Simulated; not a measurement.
## Magnetic orders in YCo3B2

The reference is YCo3B2 (space group P6/mmm, No. 191; a = 4.9470 Å, c = 2.9803 Å; non-magnetic).

Each start is relaxed in cell and atoms; arrows give the starting signs on the Co atoms, not a final order.

Computed with an electronic-structure code, PBEsol, PAW, cutoff 420 eV, scalar-relativistic without spin-orbit coupling.

```json
[
 {"change": "base", "c/a ratio": "0.602", "shortest interatomic distance": "2.064 Å"},
 {"change": "↑↓↑↓↑↓ start, q = (0, 1/2, 0), 12 atoms", "c/a ratio": "0.603", "shortest interatomic distance": "2.064 Å"},
 {"change": "↑↓↑↓↓↑ start, q = (0, 0, 1/2), 12 atoms", "c/a ratio": "0.602", "shortest interatomic distance": "2.064 Å"},
 {"change": "non-magnetic", "c/a ratio": "0.602", "shortest interatomic distance": "2.064 Å"},
 {"change": "↑↓↑↑↓↓ start, q = (0, 1/2, 0), 12 atoms", "c/a ratio": "0.604", "shortest interatomic distance": "2.065 Å"},
 {"change": "↑↑↑↓↓↓ start, q = (0, 1/2, 0), 12 atoms", "c/a ratio": "0.604", "shortest interatomic distance": "2.065 Å"}
]
```

Whether these cells are dynamically stable was not tested. Starting moments died away, wholly or in part, for ↑↓↑↓↑↓ start, q = (0, 1/2, 0), 12 atoms, the base, ↑↓↑↓↓↑ start, q = (0, 0, 1/2), 12 atoms and ↑↓↑↑↓↓ start, q = (0, 1/2, 0), 12 atoms and more; another magnetic solution may exist. All final runs are without spin polarisation, so all rows describe the same non-magnetic crystal. Their k-meshes differ (from 9×9×13 to 11×11×16), and the small differences in c/a and distance are numerical scatter, not effects of magnetic order.
